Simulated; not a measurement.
## Response to strain in CdS

Base system: CdS in the wurtzite structure (space group P6_3mc, No. 186; a = 4.0741 Å, c = 6.6367 Å).

Strains are applied to the cell and any free atomic positions relax.

Calculations: unnamed code, LDA, PAW, cutoff 420 eV, spin-orbit coupling left out.

Candidates:
(a) isotropic strain +3.00 %
(b) isotropic strain +0.60 %
(c) isotropic strain +1.80 %
(d) isotropic strain +1.20 %
(e) isotropic strain +2.40 %

Notes on the quantities. energy relative to the base: free energy F.

Problem. Order them by energy relative to the base, highest first.

Solution. (a) isotropic strain +3.00 % (+37 meV/atom), (e) isotropic strain +2.40 % (+24 meV/atom), (c) isotropic strain +1.80 % (+14 meV/atom), (d) isotropic strain +1.20 % (+6.3 meV/atom), (b) isotropic strain +0.60 % (+1.6 meV/atom)

No phonon test of stability was made.
